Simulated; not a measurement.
Seebeck coefficient (μV/K, mean over directions) of n-type BaO₂ (I4/mmm) against carrier density, PBEsol, rigid bands. Computed gap 2.07 eV; densities at which minority carriers matter at this gap, or further valleys turn the trend, are left out. Conductivity mass 0.57 mₑ (harmonic mean over directions), N_c = 1.4e19 cm⁻³ at 300 K.

| electron density | 300 K | 500 K |
|---|---|---|
| 1e16 cm⁻³ | -836 | -902 |
| 1e17 cm⁻³ | -638 | -704 |
| 1e18 cm⁻³ | -440 | -506 |
| 3e18 cm⁻³ | ? | -411 |
| 1e19 cm⁻³ | -246 | -310 |
| 3e19 cm⁻³ | ? | -220 |
| 1e20 cm⁻³ | ? | -132 |
| 3e20 cm⁻³ | -44 | -72 |
| 1e21 cm⁻³ | -20 | -33 |

### Question
What belongs in the gaps?

### Answer

- 3e18 cm⁻³, 300 K: -346
- 3e19 cm⁻³, 300 K: -162
- 1e20 cm⁻³, 300 K: -87

Rigid bands with a gap fixed in temperature, one relaxation time for all states, no polarons or phonon drag, and whether or not such doping can be reached. Spin-orbit coupling is left out.

Formula and space group known from diffraction (Crystallography Open Database), not checked to be the room-temperature form: BaO2 (I4/mmm).
